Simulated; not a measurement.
Take KNbO3 (space group P4mm, No. 99; a = 3.969 Å, c = 4.067 Å) as the base.

One thing is altered: a hydrostatic pressure of 0.3 GPa.

Levels (PAW): PBEsol (420 eV, without spin-orbit coupling); r2SCAN (500 eV, scalar-relativistic without spin-orbit coupling); HSE06 (420 eV, spin-orbit coupling left out).

At the geometry relaxed with PBEsol, these levels gave the following band gaps, in shuffled order: (a) 2.01 eV, (b) 2.91 eV, (c) 1.57 eV.

Question: Match each gap to its level.

Answer: (a) r2SCAN; (b) HSE06; (c) PBEsol.

Single points use the geometry relaxed with PBEsol. HSE06 was sampled on its mesh, a few special points and the semilocal edge points, so its gap is an upper bound. Load acts through the strain it causes; cell and atoms are relaxed under it. Whether these cells are dynamically stable was not tested. This is not the structure that KNbO3 has at room temperature and ambient pressure.
